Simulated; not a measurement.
Consider TiC in the rock salt structure (space group Fm-3m, No. 225; a = 4.328 Å).

Calculations: plane-wave PAW DFT at the r2SCAN level (unnamed code 500 eV), spin-orbit coupling left out.

For the base:

```
Quantity                            Value
-----------------------------  ----------
Density                        4.91 g/cm³
Shortest interatomic distance     2.164 Å
```

Now apply this change: every C is replaced by Os; the structure is relaxed again.

Tabulated Pauling electronegativity and covalent radius: C 2.55, 0.76 Å; Os 2.20, 1.44 Å.

Question: What happens to the density and shortest interatomic distance?

Answer: The density increases by 7.105 g/cm³ (4.91 g/cm³ → 12.01 g/cm³); the shortest interatomic distance increases by 0.380 Å to 2.544 Å.

No phonon test of stability was made. As relaxed here, TiOs is a hypothetical phase, not in the database extracts checked. All final runs are without spin polarisation.
